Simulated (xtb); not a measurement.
xtb 6.7.1, GFN2-xTB: Ca(Br)(nacnac)(tmeda) (CC1=CC(C)=[N](C)->[Ca]2([Br])([N]1C)<-[N](C)(C)CC[N]->2(C)C), 48 atoms. The geometry is a generated start, not checked to be a minimum at this level.

```
Property                   Value
-----------------  -------------
run flags                 --grad
method                  GFN2-xTB
--acc                1 (default)
--etemp (K)        300 (default)
basis functions              117
valence electrons            110
```

One run each on 1 thread. Values of broydamp tried: 0.02, 0.05, 0.1, 0.2, 0.4 (default), 0.6, 0.8, 1.

Task: How does the count of SCC iterations change with broydamp, and where is it least?

Result: Fewest SCC iterations, within one of each other: 0.2 with 18, 0.4 (default) with 17, 0.6 with 17, 0.8 with 18, 1 with 18. The count rises to 28 at 0.02. All converge to one solution.

| broydamp | SCC iterations | end |
|---|---|---|
| 0.02 | 28 | same solution |
| 0.05 | 25 | same solution |
| 0.1 | 22 | same solution |
| 0.2 | 18 | same solution |
| 0.4 (default) | 17 | same solution |
| 0.6 | 17 | same solution |
| 0.8 | 18 | same solution |
| 1 | 18 | same solution |
